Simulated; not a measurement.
A periodic model of liquid or glassy (it is in mid-quench) IGZO (In₁₂Ga₆Zn₆O₃₃): The frame is taken from the quench, at a set temperature of 1667 K (mean kinetic temperature of the ramp that ends there 1666 K), run with the CHGNet potential and a short-range wall. O atoms were pushed apart under 1.9 Å during the dynamics, to hinder bonds among them. The volume is set by the preparation, not predicted. It is a model cell: composition and starting density were chosen by hand, and all elements were melted together. Levels lie close to the Fermi energy in this frame, and no moments were tried. The stretch lasted under a few ps.

```
Ga2In4Zn2O11
1.0
    9.28887     0.00000     0.00000
    0.00000     9.28887     0.00000
    0.00000     0.00000     9.28887
In Ga Zn O
12 6 6 33
Cartesian
  7.59124   7.97274   3.80063
  6.19211   0.47828   1.72801
  8.71986   8.59117   7.91221
  3.68722   2.53488   1.10089
  2.88232   7.16990   3.17221
  6.45684   3.32004   7.55444
  5.53645   0.49362   8.16936
  8.33533   5.80680   6.54495
  6.96834   6.29265   0.50154
  0.87605   5.22259   0.30107
  4.08157   5.80630   8.85817
  4.94915   5.97811   5.72246
  7.29893   0.87038   5.27979
  8.67226   2.45243   0.51654
  9.24268   3.00501   6.06447
  1.62061   1.13446   8.15866
  5.07769   2.84203   4.04374
  0.20161   8.47689   1.45888
  2.83558   2.80412   5.91469
  4.34485   0.12977   5.42866
  7.79765   4.48425   2.89584
  1.10202   0.02012   4.29897
  2.06625   4.26241   3.63625
  2.15213   7.35763   6.84870
  5.33069   6.89686   1.55057
  0.36351   7.35260   6.36409
  4.37204   0.59023   0.96228
  2.15354   5.76571   8.05119
  8.77699   0.63511   4.17403
  1.80452   8.61756   2.57459
  6.11987   3.30993   2.43613
  5.57738   1.30765   6.35979
  8.44390   4.15312   1.14856
  2.85985   5.83678   4.80000
  1.21796   8.76813   9.09047
  3.39875   2.49768   3.29423
  6.61678   2.13776   0.05280
  7.68556   2.75720   5.11544
  6.26574   5.54264   7.46543
  8.66457   0.95861   1.66270
  1.96622   5.32644   2.03402
  4.68042   3.95753   5.51870
  1.36837   3.62478   5.12174
  8.66784   6.57826   8.77578
  0.37926   1.45909   6.77643
  4.75241   7.65489   4.10709
  7.96261   7.53245   1.92932
  1.51653   2.48426   0.06257
  4.57592   7.65969   7.58634
  6.00534   0.85008   3.91847
  7.63253   8.42472   5.93860
  3.47167   1.63231   7.71638
  4.46817   3.75401   8.78104
  6.83784   8.43927   9.10440
  8.53502   3.95584   7.60821
  2.40166   8.99678   5.53997
  7.33578   5.73800   4.47419
```

The numbers are results of PBE, scalar-relativistic without spin-orbit coupling (plane waves to 420 eV, PAW), not measurements. Sampling: the zone centre alone; Fermi-Dirac width 0.1 eV; no spin polarisation. One k-point is coarse where levels lie close to the Fermi energy, as here: forces can move by some tenths of an eV/Å on a denser mesh.

Task: What static pressure (without the ions' kinetic part) does the frame have on this sampling and cutoff?

Result: 0.47 GPa

Task: Which atoms bear the largest forces, and how large is the r.m.s. force component?

Result: In5 (4.10 eV/Å along [0.71, -0.66, 0.26]), In7 (3.67 eV/Å along [-0.69, -0.55, 0.47]), In1 (3.60 eV/Å along [-0.32, -0.46, 0.83]), O45 (3.50 eV/Å along [0.16, -0.80, 0.58]), O30 (3.40 eV/Å along [-0.82, 0.41, -0.40]), Ga18 (2.95 eV/Å along [0.55, 0.84, -0.01]), O48 (2.92 eV/Å along [-0.56, 0.56, 0.61]), Ga17 (2.70 eV/Å along [0.73, 0.19, -0.66]). The r.m.s. component is 1.19 eV/Å.
